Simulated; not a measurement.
**What biaxial strain −0.37 %, plane normal [001], relaxed out of plane does to Be12Mo**

The parent structure is Be12Mo (space group I4/mmm, No. 139; a = 7.182 Å, c = 4.182 Å; a cell from a computed database, its experimental status unchecked). Axes: x, y, z lie along a, b, c of the conventional cell.

Modification: compressive biaxial strain of 0.37 % in the plane normal to [001], as in epitaxy on a mismatched substrate; the out-of-plane cell vector and the atoms relax.

All numbers come from PBEsol/PAW, no SOC. Γ-centred 10×10×10 mesh, Fermi–Dirac width 0.05 eV.

```tsv
quantity	base	changed	shift
space group	I4/mmm (No. 139)	I4/mmm (No. 139)	–
shortest interatomic distance	2.091 Å	2.091 Å	0.000 Å
energy relative to the base (free energy F)	0 meV/atom	+0.3 meV/atom	+0.3 meV/atom
pressure (mean of the normal stresses, compression positive)	0.0 GPa	0.9 GPa	+0.9 GPa
band gap	zero	zero	–
out-of-plane strain (rough)	–	+0.13 %	–
mean in-plane stress (compression positive) (rough)	–	+1.4 GPa	–
```

A biaxial case was relaxed in a doubled cell and then solved in the primitive one. Without a gap, meshes like the base's 10×10×10 leave anisotropic stresses uncertain by several tenths of a GPa, and small strain energies with them. Stability against distortions was not tested. The base started in C2/m and relaxed to I4/mmm at this level. All final runs are without spin polarisation.
